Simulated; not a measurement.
Take SrO in the rock salt structure (space group Fm-3m, No. 225) as the base.

```
SrO
1.0
    0.00000     2.59746     2.59746
    2.59746     0.00000     2.59746
    2.59746     2.59746     0.00000
Sr O
1 1
Direct
  0.00000   0.00000   0.00000
  0.50000   0.50000   0.50000
```

Cartesian axes are those of the cell as printed.

Method: PBE, scalar-relativistic without spin-orbit coupling.

The change: the cell is compressed by 3.00 % along z with no lateral relaxation; the atoms relax in the strained cell.

Question: Predict the stress tensor and what it implies for the stiffness.

Answer: Stress of the strained cell less that of the base (GPa, compression positive):
```
   1.51    0.00    0.00
   0.00    1.51    0.00
   0.00    0.00    5.85
```

Then −Δσ_ii/ε with ε = -0.0300 gives secant stiffness values (nonlinear terms included at this strain): C33 ≈ 195 GPa, C13 ≈ 50 GPa and C23 ≈ 50 GPa.

As a check, the harmonic strain energy −½ V₀ Δσ:ε is 9.6 meV/atom; the computed energy rise is 9.0 meV/atom.

Whether these cells are dynamically stable was not tested.
